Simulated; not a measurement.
The reference is HfSi (space group Pnma, No. 62; a = 6.8999 Å, b = 3.7924 Å, c = 5.2492 Å). Axes: x, y, z lie along a, b, c of the conventional cell.

All numbers come from Kohn–Sham DFT with the PBE functional, run with PAW and 420 eV plane waves, without spin-orbit coupling, earlier PAW set.

For the base:

The shortest interatomic distance is 2.474 Å.

One thing is altered: uniaxial stress, 5 GPa tension along x, with the cell and atoms free to relax against it.

Task: What does the calculation give for the shortest interatomic distance and energy relative to the base after the change?

Result: The shortest interatomic distance shrinks by 0.010 Å to 2.464 Å; the energy rises by 8.2 meV/atom.

Without a gap, meshes like the base's 7×12×9 leave anisotropic stresses uncertain by several tenths of a GPa, and small strain energies with them. Load acts through the strain it causes; cell and atoms are relaxed under it. Beyond what the load breaks, stability against distortions was not tested. All final runs are without spin polarisation.
